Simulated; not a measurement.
Terminations of the (0001) surface of hcp Hf, measured from the surface 'a layer of Cr in place of the second plane'. Atoms come from or go to: Cr: bcc Cr, antiferromagnetic, Cu: fcc Cu, Ga: alpha gallium, Ge: germanium, Hf: hcp Hf, Mo: bcc Mo, Nb: bcc Nb, Pt: fcc Pt, Rh: fcc Rh, V: bcc V, W: bcc W, Y: hcp Y. ΔE is the energy of forming the row's surface from that one (negative: more stable at these reservoirs); the vacuum level's shift is aligned on the shared bottom. No zero-point or thermal terms. These are constructed structures in small cells; real faces may alloy, dewet or reconstruct in larger ones, and not all known structures of the face are among them. Slabs of six planes, with any pseudomorphic layer on top of these, Fermi-Dirac smearing of 0.1 eV. Bottom of the slabs: a bare face, its two planes held. Relaxed from the named starts with such symmetry as they have, on meshes of like density; energies extrapolated to zero smearing; no spin-orbit coupling, no U. The surface with Cr that all rows are measured from ran with spin, as did the rows marked in brackets, with an order that fits the cell; the other rows ran without spin. A dash marks a value that is undefined for that row (no clear gap, or no work function of a gapped slab) or was not read reliably on its mesh.

Method: PBE (plane waves to 420 eV, PAW).

```
surface                                                                  atoms added per 1x1  ΔE per 1x1 (eV)  shift of the vacuum level (eV)  work function (eV)
-----------------------------------------------------------------------  -------------------  ---------------  ------------------------------  ------------------
a pseudomorphic layer of Mo in the host's stacking                       -1 Cr, +1 Hf, +1 Mo             0.36                            0.10                4.20
a pseudomorphic layer of Pt in the host's stacking                       -1 Cr, +1 Hf, +1 Pt                ?                            0.39                4.50
a pseudomorphic layer of Nb in the host's stacking                       -1 Cr, +1 Hf, +1 Nb            -0.24                            0.23                4.34
one row in 2 of the top plane missing                                         -1 Cr, +0.5 Hf            -0.57                           -0.78                3.33
a layer of Y in place of the second plane                                        -1 Cr, +1 Y            -0.45                            0.19                4.30
a layer of V in place of the second plane [spin, 0.8 μB a cell]                  -1 Cr, +1 V            -0.32                           -0.04                4.06
a pseudomorphic layer of V in the host's stacking [spin, 2.3 μB a cell]   -1 Cr, +1 Hf, +1 V                ?                           -0.59                3.51
a layer of Rh in place of the second plane (1 Hf–Hf bonds formed)               -1 Cr, +1 Rh            -1.93                           -0.19                3.92
a layer of Cu in place of the second plane                                      -1 Cr, +1 Cu                ?                            0.08                4.19
a pseudomorphic layer of Ga in the host's stacking                       -1 Cr, +1 Ga, +1 Hf            -1.66                            0.50                4.60
a pseudomorphic layer of W in the host's stacking                         -1 Cr, +1 Hf, +1 W             0.80                            0.27                4.37
a pseudomorphic layer of Ge in the host's stacking                       -1 Cr, +1 Ge, +1 Hf                ?                            0.94                5.05
```

Problem. Fill in the missing entries.

Solution. 
- a pseudomorphic layer of Pt in the host's stacking, ΔE per 1x1 (eV): -2.16
- a pseudomorphic layer of V in the host's stacking [spin, 2.3 μB a cell], ΔE per 1x1 (eV): -0.18
- a layer of Cu in place of the second plane, ΔE per 1x1 (eV): -0.37
- a pseudomorphic layer of Ge in the host's stacking, ΔE per 1x1 (eV): -1.53
